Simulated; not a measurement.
## KCl: energy against volume

KCl (rock salt, Fm-3m, 32.484 Å³/atom at rest, cube axes along x, y and z) under an equal strain ε along all three axes. PBE in a plane-wave DFT program (PAW, default set), 420 eV, 9×9×9 Γ-centred mesh, Fermi-Dirac smearing 0.05 eV; ions are relaxed within the symmetry of each cell.

Here V stands for volume and E for E less E0.

| volume (Å³/atom) | E less E0 (meV/atom) | pressure (GPa) |
|---|---|---|
| 30.573 | 6.43 | 1.14 |
| 31.044 | 3.55 | 0.82 |
| 31.519 | 1.55 | 0.53 |
| 31.999 | 0.38 | 0.25 |
| 32.484 | 0.00 | 0.00 |
| 32.973 | 0.36 | -0.23 |
| 33.468 | 1.42 | -0.45 |
| 33.967 | 3.14 | -0.65 |
| 34.472 | 5.49 | -0.84 |
| 35.496 | ? | ? |

Problem. Fit E against V with the third-order Birch-Murnaghan form, a cubic in V^(-2/3), and predict the withheld value at V = 35.496.

Solution. With u = V^(-2/3) - 0.0983, the rows have u = 0.0039762, 0.0029391, 0.0019194, 0.0009146, -0.0000754, -0.0010489, -0.0020102, -0.0029556, -0.0038891. Least squares gives E = 0.002 + 62.0·u + 384819·u² + 1558379·u³. Residuals (row less fit): -0.001, 0.002, 0.000, -0.002, 0.000, 0.001, 0.000, 0.000, 0.000; standard error 0.001 (degrees of freedom: 5). Its minimum lies at u = -0.0000806, so V0 = (0.0982194)^(-3/2) = 32.49. There d²E/du² = 768900, so B0 = (4/9) × 32.49^(-7/3) × 768900 × 0.160218 = 16.3 GPa (the last factor turns the table's units into GPa). At the withheld row, u = -0.0057136, so E = 0.002 + 62.0 × (-0.0057136) + 384819 × (-0.0057136)² + 1558379 × (-0.0057136)³ = 11.920 meV/atom. The calculation gives 11.91 meV/atom, 0.010 meV/atom below the prediction (0.1 % of the range of E in the table). The row lies outside the fitted rows, so this is an extrapolation. The fitted rows scatter only by rounding.

Other structures, which can take over under pressure, weren't tried. Rows are the converged runs of the series near zero and its far end; series whose fitted rows scatter by over a few per cent of the range, as at a crossing or softening among them, aren't shown in this form.
